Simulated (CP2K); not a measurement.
## Several settings converged on GaSb (R3m, 2 atoms in the cell)

```
GaSb
1.0
    4.33492     0.00000     0.00000
    2.16746     3.75415     0.00000
    2.16746     1.25138     3.53945
Ga Sb
1 1
Cartesian
  0.04083   0.02357   0.01667
  2.16746   1.25138   0.88486
```

Base method: PBEsol, GPW, DZVP-MOLOPT-SR-GTH basis, GTH-PBE potentials (GTH_POTENTIALS) in CP2K.

Base settings: CUTOFF = 600 Ry; REL_CUTOFF = 40 Ry; SMEAR/METHOD = FERMI_DIRAC; ELECTRONIC_TEMPERATURE = 232.09 K; KPOINTS/SCHEME = MONKHORST-PACK 3 3 3; XC_FUNCTIONAL = PBE:PBESOL; Ga/BASIS_SET = DZVP-MOLOPT-SR-GTH-q13; Ga/POTENTIAL = GTH-PBE-q13; Sb/BASIS_SET = DZVP-MOLOPT-SR-GTH-q5; Sb/POTENTIAL = GTH-PBE-q5.

**The setting basis**

Level of the last step: DFT PBEsol, GPW, TZV2P-MOLOPT-PBE-GTH basis, GTH-PBE potentials (POTENTIAL_UZH).

Moved along: Ga/BASIS_SET, Sb/BASIS_SET, and with them the file of the potentials: the MOLOPT-PBE-GTH sets run with POTENTIAL_UZH, the MOLOPT-SR-GTH sets with GTH_POTENTIALS. Differences between the two families may thus come in part from the potentials.

The second cell is the first with its lattice scaled by 0.98.

The mesh stays at the base's, so the ladder's end is converged at best in this setting alone.

The sets are ordered by size and need not be nested.

Only quantities that move along the ladder and can be compared are tabulated.

```csv
basis (functions),energy of the compressed cell less the first (meV/atom),pressure (GPa),largest difference of a force vector from the last step's (eV/Å)
SZV-MOLOPT-SR-GTH-q13; SZV-MOLOPT-SR-GTH-q5 (13),39.93,1.70,0.268
DZVP-MOLOPT-PBE-GTH-q13; DZVP-MOLOPT-PBE-GTH-q5 (38),48.80,3.59,0.010
DZVP-MOLOPT-SR-GTH-q13; DZVP-MOLOPT-SR-GTH-q5 (38),47.00,3.37,0.013
TZVP-MOLOPT-PBE-GTH-q13; TZVP-MOLOPT-PBE-GTH-q5 (51),46.68,3.42,0.004
TZVP-MOLOPT-SR-GTH-q13; TZVP-MOLOPT-SR-GTH-q5 (51),46.42,3.39,0.008
TZV2P-MOLOPT-SR-GTH-q13; TZV2P-MOLOPT-SR-GTH-q5 (63),46.06,3.36,0.007
TZV2P-MOLOPT-PBE-GTH-q13; TZV2P-MOLOPT-PBE-GTH-q5 (70),46.00,3.26,0.000
```

Coarsest basis (functions) that holds the pressure within 1 GPa of the last step, with all finer ones: DZVP-MOLOPT-PBE-GTH-q13; DZVP-MOLOPT-PBE-GTH-q5 (38); the step before is off by 1.6 GPa.

Coarsest basis (functions) that holds the forces within 0.02 eV/Å of the last step, with all finer ones: DZVP-MOLOPT-PBE-GTH-q13; DZVP-MOLOPT-PBE-GTH-q5 (38); the step before is off by 0.27 eV/Å.

Coarsest basis (functions) that holds the energy of the compressed cell less the first within 0.2 meV/atom of the last step, with all finer ones: TZV2P-MOLOPT-SR-GTH-q13; TZV2P-MOLOPT-SR-GTH-q5 (63); the step before is off by 0.42 meV/atom.

**The setting rel cutoff**

The second cell is the first with its lattice scaled by 0.98.

The mesh stays at the base's, so the ladder's end is converged at best in this setting alone.

Only quantities that move along the ladder and can be compared are tabulated.

| REL_CUTOFF | free energy less the last step's (meV/atom) | energy of the compressed cell less the first (meV/atom) | pressure (GPa) | largest difference of a force vector from the last step's (eV/Å) |
|---|---|---|---|---|
| 20 Ry | -7.96 | 49.66 | 3.67 | 0.028 |
| 30 Ry | -0.14 | 47.03 | 3.37 | 0.000 |
| 40 Ry | -0.02 | 47.00 | 3.37 | 0.000 |
| 100 Ry | 0.00 | 46.99 | 3.37 | 0.000 |

Coarsest REL_CUTOFF that holds the energy of the compressed cell less the first within 2 meV/atom of the last step, with all finer ones: 30 Ry; the step before is off by 2.7 meV/atom.

Coarsest REL_CUTOFF that holds the forces within 0.005 eV/Å of the last step, with all finer ones: 30 Ry; the step before is off by 0.028 eV/Å.

Coarsest REL_CUTOFF that holds the free energy within 0.5 meV/atom of the last step, with all finer ones: 30 Ry; the step before is off by 8.0 meV/atom.

**The setting eps default**

The mesh stays at the base's, so the ladder's end is converged at best in this setting alone.

Only quantities that move along the ladder and can be compared are tabulated.

| EPS_DEFAULT | free energy less the last step's (meV/atom) |
|---|---|
| 1e-07 | 0.91 |
| 1e-08 | 0.07 |
| 1e-10 | 0.00 |
| 1e-11 | 0.00 |
| 1e-12 | 0.00 |
| 1e-14 | 0.00 |

Coarsest EPS_DEFAULT that holds the free energy within 0.5 meV/atom of the last step, with all finer ones: 1e-08; the step before is off by 0.91 meV/atom.

On the base run: the starting cell has typed, rounded lattice constants, without a prior relaxation at this level. Its lattice was rescaled by up to half a per cent. One atom was moved a little off its site on purpose. Values carry the incompleteness of an atom-centred basis. The potentials were made for another functional than the one used. In the base run, with a pressure of about 3 GPa the cell is away from its equilibrium volume at this level. The run gives no clean gap (levels at the Fermi energy touch, overlap or are partly filled at this smearing), which alone does not show that the compound is a metal. Without a gap this mesh is coarse (it stands for a supercell whose shortest vector is 13 Å).

Left out of this page: 1 run of the series unsound by tests on forces, stress, charge or solver warnings; 3 runs of the series outside the window shown, repeating another row's setting, or not comparable.
